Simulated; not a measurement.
# A 2x1 cell of the 1x1 (110) surface of zinc-blende InP (cut with top plane In + P), relaxed from a rattled start

Host crystal: zinc-blende InP, with a band gap (PBE, scalar-relativistic without spin-orbit coupling).

Calculation: PBE (plane waves to 420 eV, PAW).

Slab: 20 atoms, 8.9 Å thick at the start (thin: gaps and levels are the slab's own); k 3x4x1, smearing 0.01 eV, dipole-corrected; 8 atoms held, the rest relaxed; no symmetry held; no spin, no spin-orbit, no U.

energy released by relaxation from the rattled start (set by the size of the rattle; atoms moved by up to 0.16 Å): 0.41 eV
energy gained against the symmetric clean supercell: 0.000 eV
